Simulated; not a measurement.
Defect: Se vacancy in Zn(GaSe2)2 (I-4), charge state +2. Method: PBE, PAW (plane waves to 420 eV).

56-site cell at the relaxed PBE lattice, the Γ point alone, smearing 0.01 eV, spin-restricted, no finite-size correction. No zero-point or tunnelling terms. The charge state is imposed; whether it is stable for some Fermi level was not computed. Forms of the defect that were not tried may lie lower.

Barriers: single points on a 2×2×2 k-point mesh shifted by half a step at the bands' geometries (they differ from the bands' own by up to about 0.3 eV, and are uncertain by about as much).

The step: a nearby Se atom hops onto the vacant site (strongly reconstructed ends); the atom moves 4.18 Å along (0.51, -0.01, -0.27) of the unit cell; the moving atom starts with neighbours Ga at 2.39, Ga at 2.49; Zn at 2.53 Å and ends with Ga at 2.35, Ga at 2.47; Zn at 2.53 Å.

Q: Give the migration barrier of this step at the level PBE, PAW.

A: 1.18 eV, the same both ways. At the saddle the moving atom has neighbours Ga at 2.29; Zn at 2.49 Å. The saddle point's order was not checked.
